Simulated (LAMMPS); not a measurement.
MD from the crystal across the composition of HfO2 (fluorite) with a share x of Hf sites La and one O vacancy for every two La, which keeps the cell neutral; all at 2000 K and zero pressure. Enthalpies count from separated ions, not from neutral atoms or the elements.

Model: classical MD, Buckingham potential of Lewis and Catlow, J. Phys. C 18, 1149 (1985), first set, used with rigid ions (no shells), PPPM sums, short-range terms cut at 10 Å, modified for these runs by an r^-4 repulsive force inside the short-range force's maximum; code LAMMPS.

| x | volume | state | enthalpy | self-diffusion coefficient of O (not corrected for cell size) | T (K) |
|---|---|---|---|---|---|
| 0.08 | 11.969 ± 0.001 Å³/atom | crystal in place, with slow hops of O within 100 ps | -35.6174 ± 0.0005 eV/atom | (7 ± 1) × 10^-7 cm²/s | 2000 |
| 0.16 | 12.458 ± 0.002 Å³/atom | crystal in place, with slow hops of O within 100 ps | -34.807 ± 0.001 eV/atom | (9.2 ± 0.6) × 10^-7 cm²/s | 2000 |
| 0.3 | 13.388 ± 0.001 Å³/atom | crystal in place, with slow hops of O within 100 ps | -33.3269 ± 0.0009 eV/atom | - | 2000 |

Caution: the potential ionic pair potential lewis1985a is fitted to static crystal properties with a polarisable anion, which is rigid here.

Caution: the random arrangement on this lattice is imposed, and need not be a phase that exists in equilibrium.

States go by the mean squared displacement: a species diffuses where it passes 1.5 Å², still rises and gives D over 1e-6 cm²/s; a crystal has left its structure where atoms lie 0.35 Å off their sites on average or a cubic box changes its shape by 3 %, or the axial ratios of another lie 8 % off the starting cell's, which the potential's own relaxation can also do.

Errors of D are the spread over four groups of atoms in one short run; a floor of about 5 %, a picked value, is safer.

Uncertainties are statistical and leave out the potential's own error.
